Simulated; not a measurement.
The reference is Mg2Ge in the anti-fluorite structure (space group Fm-3m, No. 225; a = 6.4212 Å). Axes: x, y, z lie along the cube axes.

Computed with PBE (PAW; 420 eV plane waves; no SOC).

Strains are applied to the cell and any free atomic positions relax; under biaxial strain the out-of-plane vector relaxes too.

One change was made to it. Results:

```json
[
 {"quantity": "pressure (mean of the normal stresses, compression positive)", "base": "0.0 GPa", "after": "-0.4 GPa"},
 {"quantity": "valley order (the lowest conduction-band minima on the path, energy above the VBM, named in the base's zone)", "base": "X along ⟨100⟩ 0.17 eV; L along ⟨111⟩ 0.94 eV; Γ 0.95 eV", "after": "X along [010] 0.02 eV; X along [001] 0.04 eV; X along [100] 0.14 eV; L along [1-1-1] 0.73 eV; Γ 0.78 eV"},
 {"quantity": "energy relative to the base (free energy F)", "base": "0 meV/atom", "after": "+4.8 meV/atom"}
]
```

What was done to the base?
A) biaxial strain −0.88 %, plane normal [111], relaxed out of plane
B) biaxial strain +0.45 %, plane normal [001], relaxed out of plane
C) strain tensor (xx, yy, zz, yz, xz, xy) = (+2.14, −0.92, −0.22, +0.71, +0.59, +0.71) %
D) biaxial strain −2.30 %, plane normal [001], relaxed out of plane

C, strain tensor (xx, yy, zz, yz, xz, xy) = (+2.14, −0.92, −0.22, +0.71, +0.59, +0.71) %. For comparison, the valley order in the other runs: biaxial strain +0.45 %, plane normal [001], relaxed out of plane gives X along [001] 0.14 eV; X along [100] 0.16 eV; L along [1-1-1] 0.89 eV; Γ 0.89 eV; biaxial strain −2.30 %, plane normal [001], relaxed out of plane gives X along [100] 0.04 eV; X along [001] 0.17 eV; L along [1-1-1] 1.01 eV; Γ 1.09 eV; biaxial strain −0.88 %, plane normal [111], relaxed out of plane gives X along [010] 0.12 eV; L along [1-1-1] 0.94 eV; Γ 0.99 eV; L along [111] 1.06 eV.

The levels and masses belong to the bands next to the band gap. Whether these cells are dynamically stable was not tested. The final runs are not spin-polarised.
